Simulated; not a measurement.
Take a 12-atom supercell of Li in the bcc (W type) structure (space group Im-3m, No. 229; a = 3.4348 Å) at its relaxed geometry as the base.

Level of theory: PBE, PAW, cutoff 420 eV, no spin-orbit coupling, earlier PAW set.

One neutral defect a cell, atoms relaxed at fixed cell.

One change was made to it. Results:

| quantity | base | after |
|---|---|---|
| largest displacement of a host atom from its site in the perfect cell | – | 0.11 Å |
| pressure | 0.0 GPa | 0.9 GPa |

**Question.** Which of these changes matches the shifts?
A. Na on a Li site
B. Rb on a Li site, symmetric start
C. H interstitial (started 1.81 Å from the nearest host atom)
D. Li interstitial (started 1.74 Å from the nearest host atom)

**Answer.** A, Na on a Li site. For comparison, the largest displacement of a host atom from its site in the perfect cell in the other runs: Rb on a Li site, symmetric start gives 0.28 Å; H interstitial (started 1.81 Å from the nearest host atom) gives 0.36 Å; Li interstitial (started 1.74 Å from the nearest host atom) gives 1.02 Å.

The cell is small, so the values are those of an ordered compound at a high defect concentration; dilute-limit values will differ. Defects with a symmetric start kept the site's symmetry and may sit on a saddle; the others started slightly shaken. All final runs are without spin polarisation.
